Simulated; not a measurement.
## W vacancy + Zn on the W site (bcc W host)

Calculation: PBE, PAW (plane waves to 420 eV). Cell and caveats: 54-site cell; 4×4×4 shifted k-points; start: the W site; W 2.76 Å away; no spin–orbit coupling; energies good to tenths of an eV; the relaxation kept the symmetry of the starting site; relaxed from one start, so a lower configuration may exist.

Neighbours after relaxation, in Å: of the emptied site: Zn 2.50; of the Zn atom: W 2.72, W 2.72, W 2.72, W 2.83, W 2.83, W 2.83.

Formation energies E_f are those of the neutral cell. Chemical conditions: host crystal and elements as references (Δμ(W) = 0.00 eV, Δμ(Zn) = 0.00 eV; Zn taken from its element, since no compound that bounds it was computed at this level; only phases computed here count, gases as isolated molecules at 0 K). Reference phases: W: bcc W, Zn: hcp Zn.

The name describes the start; the neighbours show where the atoms ended.

```tsv
charge	moment (μB)	point group	largest move off a lattice site (Å)	E_f, host crystal and elements as references (eV)
0	not spin-polarised	C3v	0.25	3.91
```

Point groups are those of the whole cell at tolerances of 0.03 and 0.1 Å ("near" where only the looser one holds); none is given for unsettled states.

All states together cost around 40 core-minutes (rough).
